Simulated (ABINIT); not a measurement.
A self-consistent single point of GaN (P6_3mc, 4 atoms in the cell) with ABINIT.

Computed with PBEsol, PAW (JTH v2.0 PBE PAW, files made for PBE) (plane waves; ABINIT 10.0.3).

```xyz
4
Lattice="3.1972 0.0000 0.0000 -1.5986 2.7689 0.0000 0.0000 0.0000 5.2070" Properties=species:S:1:pos:R:3 pbc="T T T"
Ga     1.5986     0.9230     3.0784
Ga     0.0000     1.8459     0.4749
N      1.5986     0.9230     5.0445
N      0.0000     1.8459     2.4410
```

Reference input (self-consistent single point, DFT, PBE, plane waves, PAW (JTH v2.0 PBE PAW)): pseudos = [Ga.GGA_PBE-JTH.xml, N.GGA_PBE-JTH.xml]; ecut = 707 eV; pawecutdg = 1415 eV; pawxcdev = 0; occopt = 3; tsmear = 0.00183747 Ha; ngkpt = 6 6 4; nshiftk = 1; shiftk = 0 0 0; potentials = JTH v2.0 PBE PAW; nband = 24; kptopt = 1. This run's input differs from it in these lines:

```diff
@@ -20,2 +20,3 @@
 pawxcdev 0
+ixc -116133
 occopt 3
```

The program printed (abridged):

```
--- !BeginCycle
solver: {iscf: 17, nstep: 50, nline: 4, wfoptalg: 10, }
tolerances: {toldfe: 1.00E-09, }
...

     iter   Etot(hartree)      deltaE(h)  residm     nres2
 ETOT  1  -177.55116078543    -1.776E+02 7.909E-01 3.453E+01
 ETOT  2  -178.19104714470    -6.399E-01 2.328E-02 6.056E+00
 ETOT  3  -178.18538352334     5.664E-03 4.220E-03 5.740E-01
 ETOT  4  -178.18532600199     5.752E-05 5.246E-04 2.035E-02
 ETOT  5  -178.18535914564    -3.314E-05 9.748E-05 3.894E-03
   [... 3 lines left out ...]
 ETOT  9  -178.18540288579    -4.575E-08 1.583E-04 7.021E-06
 ETOT 10  -178.18540287681     8.973E-09 2.199E-04 4.096E-07
 ETOT 11  -178.18540287708    -2.648E-10 1.905E-04 1.131E-08
 ETOT 12  -178.18540287716    -8.563E-11 2.308E-04 9.099E-10
 At SCF step   12, etot is converged :
  for the second time, diff in etot=  8.563E-11 < toldfe=  1.000E-09

 Cartesian components of stress tensor (hartree/bohr^3)
  sigma(1 1)=  6.05254895E-05  sigma(3 2)=  0.00000000E+00
  sigma(2 2)=  6.05254888E-05  sigma(3 1)=  0.00000000E+00
  sigma(3 3)=  7.45533107E-05  sigma(2 1)=  1.33408450E-12

 ----iterations are completed or convergence reached----

 reduced coordinates (array xred) for    4 atoms
       0.666666664504      0.333333331159      0.591199999601
       0.333333331171      0.666666664493      0.091199999601
       0.666666664504      0.333333331159      0.968799997949
       0.333333331171      0.666666664493      0.468799997949
 cartesian forces (eV/Angstrom) at end:
    1      0.00000000000000    -0.00000000000000     0.05282117745418
   [... lines left out ...]
 Fermi (or HOMO) energy (eV) =   6.47833   Average Vxc (eV)= -10.90749
   [... lines left out ...]
'-kT*entropy'       : -2.75532630042292E-11
total_energy        : -1.78185403048404E+02
total_energy_eV     : -4.84867140059893E+03
...

-Cartesian components of stress tensor (GPa)         [Pressure= -1.9183E+00 GPa]
- sigma(1 1)=  1.78072108E+00  sigma(3 2)=  0.00000000E+00
- sigma(2 2)=  1.78072106E+00  sigma(3 1)=  0.00000000E+00
- sigma(3 3)=  2.19343376E+00  sigma(2 1)=  3.92501143E-08

 Calculation completed.
```

The run converged in 12 iterations. Against the reference run the pressure goes from 4.05 to -1.92 GPa, the largest force hardly changes (0.054 to 0.053 eV/Å) and the gap on the mesh goes from 1.845 to 1.790 eV.

The starting cell comes from a database of published, mostly measured structures (it also holds non-ambient and calculated ones), without a prior relaxation at this level. The potentials were made for another functional than the one used.

Cost on one core of a shared machine: roughly 80 s.
